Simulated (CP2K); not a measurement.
CP2K run on a (110) slab of CsBr (cut from a parent of space group no. 221; 4 atoms in the cell): self-consistent single point.

Method: PBE, GPW, DZVP-MOLOPT-SR-GTH basis, GTH-PBE potentials (GTH_POTENTIALS) (CP2K).

The change in words: vacuum of 10 angstrom (first run: 14 Å); SURFACE_DIPOLE_CORRECTION: default → T. Reference geometry:
```
CELL_PARAMETERS angstrom
      4.26855     0.00000     0.00000
      0.00000     6.03664     0.00000
      0.00000     0.00000    17.01829
ATOMIC_POSITIONS crystal
  Cs 0.00000 0.50000 0.41132
  Br 0.50000 0.00000 0.41132
  Cs 0.00000 0.00000 0.58868
  Br 0.50000 0.50000 0.58868
```

Reference input (self-consistent single point, DFT PBE, GPW, DZVP-MOLOPT-SR-GTH basis, GTH-PBE potentials (GTH_POTENTIALS)): CUTOFF = 500 Ry; REL_CUTOFF = 60 Ry; SMEAR/METHOD = FERMI_DIRAC; ELECTRONIC_TEMPERATURE = 232.09 K; KPOINTS/SCHEME = MONKHORST-PACK 3 2 1; GAMMA_CENTERED = T; XC_FUNCTIONAL = PBE; Cs/BASIS_SET = DZVP-MOLOPT-SR-GTH; Cs/POTENTIAL = GTH-PBE-q9; Br/BASIS_SET = DZVP-MOLOPT-SR-GTH; Br/POTENTIAL = GTH-PBE-q7; METHOD = GPW. This run's input differs from it in these lines:

```diff
@@ -11,2 +11,4 @@
     POTENTIAL_FILE_NAME GTH_POTENTIALS
+    SURFACE_DIPOLE_CORRECTION T
+    SURF_DIP_DIR Z
     &QS
@@ -63,3 +65,3 @@
     &CELL
-      ABC 4.26855000 6.03664100 17.01829300
+      ABC 4.26855000 6.03664100 13.01829600
       ALPHA_BETA_GAMMA 90.00000000 90.00000000 90.00000000
@@ -68,6 +70,6 @@
     &COORD
-      Cs       0.00000000     3.01832050     6.99999831
-      Br       2.13427500     0.00000000     6.99999831
-      Cs       0.00000000     0.00000000    10.01829469
-      Br       2.13427500     3.01832050    10.01829469
+      Cs       0.00000000     3.01832050     5.00000204
+      Br       2.13427500     0.00000000     5.00000204
+      Cs       0.00000000     0.00000000     8.01829396
+      Br       2.13427500     3.01832050     8.01829396
     &END COORD
```

Log, with long lists cut:

```
 SCF WAVEFUNCTION OPTIMIZATION

  Step     Update method      Time    Convergence         Total energy    Change

 *******************************************************************************
 *   ___                                                                       *
 *  /   \                                                                      *
 * [ABORT]                                                                     *
 *  \___/       Dipole correction needs more vacuum space above the surface    *
 *    |                                                                        *
   [... lines left out ...]
 * / \                                                    surface_dipole.F:207 *
 *******************************************************************************

 ===== Routine Calling Stack =====

            9 calc_dipsurf_potential
            8 qs_ks_build_kohn_sham_matrix
            7 rebuild_ks_matrix
            6 qs_ks_update_qs_env
            5 scf_env_do_scf_inner_loop
            4 scf_env_do_scf
            3 qs_energies
            2 qs_forces
            1 CP2K
Abort(1) on node 0 (rank 0 in comm 0): application called MPI_Abort(MPI_COMM_WORLD, 1) - process 0
```

The program stopped with an error. 

The starting cell has typed, rounded lattice constants, without a prior relaxation at this level. The slab is cut from that crystal, and its faces are unrelaxed. Its lattice was rescaled by up to half a per cent. Values carry the incompleteness of an atom-centred basis.
